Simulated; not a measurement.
```yaml
crystal:
  lattice:
    - [-0.00695, 5.53480, 5.53480]
    - [5.52785, 0.00000, 5.52785]
    - [5.52785, 5.52785, 0.00000]
  atoms:
    - { symbol: Be, position: [0.99901, 0.00194, 0.99953] }
    - { symbol: Zn, position: [0.00368, 0.99877, 0.49877] }
    - { symbol: Be, position: [0.99901, 0.49953, 0.99953] }
    - { symbol: Be, position: [0.99901, 0.49953, 0.50194] }
    - { symbol: Zn, position: [0.49797, 0.99969, 0.00266] }
    - { symbol: Zn, position: [0.49797, 0.99969, 0.49969] }
    - { symbol: Zn, position: [0.49603, 0.50132, 0.00132] }
    - { symbol: Zn, position: [0.49797, 0.50266, 0.49969] }
    - { symbol: Se, position: [0.11228, 0.13802, 0.11167] }
    - { symbol: Se, position: [0.11228, 0.13802, 0.63802] }
    - { symbol: Se, position: [0.10677, 0.63108, 0.13108] }
    - { symbol: Se, position: [0.11228, 0.61167, 0.63802] }
    - { symbol: Se, position: [0.64679, 0.11803, 0.11759] }
    - { symbol: Se, position: [0.62535, 0.12488, 0.62488] }
    - { symbol: Se, position: [0.64679, 0.61759, 0.11759] }
    - { symbol: Se, position: [0.64679, 0.61759, 0.61803] }
```

The mixing enthalpy is taken against the end members in the zinc blende type, relaxed in the same cell and mesh.

Values marked by level come from PBE (plane waves to 420 eV, PAW); HSE06 (plane waves to 420 eV, PAW). Geometries and values that name no level are of the first. No spin–orbit coupling; PBE gaps are too small against experiment. Its k-point mesh 4×4×4, Fermi–Dirac width 0.01 eV. HSE06 ran on meshes of its own (3×3×3); its edges and gaps are taken over the mesh and over extra points off it, mostly where PBE has its edges.

Q: Give the composition and order of this alloy cell, and its volume, bond lengths, mixing enthalpy and gap.

A: A 16-atom cell of (Zn,Be)Se started in the zinc blende structure, site fractions Zn 0.625, Be 0.375, short-range order -0.07 among the nearest mixed sites of the first mixed sublattice (0 is random, a negative value favours unlike neighbours), space group R3m at the end, an ordered arrangement that its symmetry holds.
| Item | Value |
|---|---|
| volume per atom | 21.15 Å³ |
| Se–Zn bonds (within 1.22 times the sum of covalent radii) | 2.450 Å on average, from 2.412 to 2.489 (20) |
| Be–Se bonds (within 1.22 times the sum of covalent radii) | 2.311 Å on average, from 2.252 to 2.370 (12) |
| mixing enthalpy per site of the mixed sublattice | 80 meV |
| departure of the mean lattice parameter from Vegard's line | under 0.15 %, inside the noise of the relaxations |
| PBE gap over the mesh and listed points off it | 1.91 eV |
| HSE06 gap (3×3×3 mesh) | 3.00 eV |
